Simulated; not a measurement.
## Al on monolayer 1H WS2, one in a 3x3 cell, started at the site 'over W at depth 1.6 Å'

Host crystal: monolayer 1H WS2, with a band gap (PBE, scalar-relativistic without spin-orbit coupling).

Computed with PBE (plane waves to 420 eV, PAW).

Model: 28-atom slab, 2x2x1 mesh, Fermi-Dirac 0.01 eV, dipole correction, 1 atoms held, the rest relaxed; held to the part of the start's symmetry that mesh and held atoms allow; spin-polarised, ending with about 1.0 μB a cell, a value that depends on the mesh; orders that need a larger cell were not tried, no spin-orbit, no U, no dispersion correction. The slab shows no gap over 0.04 eV on its mesh. At the end it is bonded to 3 S. In PBE it is, or lies within 0.03 eV of, the lowest of the starts that converged.

```yaml
adsorption energy against an atom of fcc Al: 2.32 eV
change_of_the_step_from_the_bottom_to_the_top_vacuum_level_against_the_clean_slab: -0.53 eV
energy_released_by_relaxation: 0.45 eV
height of the binding atom over the mean of the host atoms within 0.3 Å of the top one: 1.820 Å
nearest_host_atoms_of_the_binding_atom: S at 2.60 Å, S at 2.60 Å, S at 2.60 Å
largest_move_of_a_host_atom: 0.04 Å
cost: roughly 18 core-minutes
```

A negative adsorption energy means that the adsorbate is more stable on the surface than in its reference.
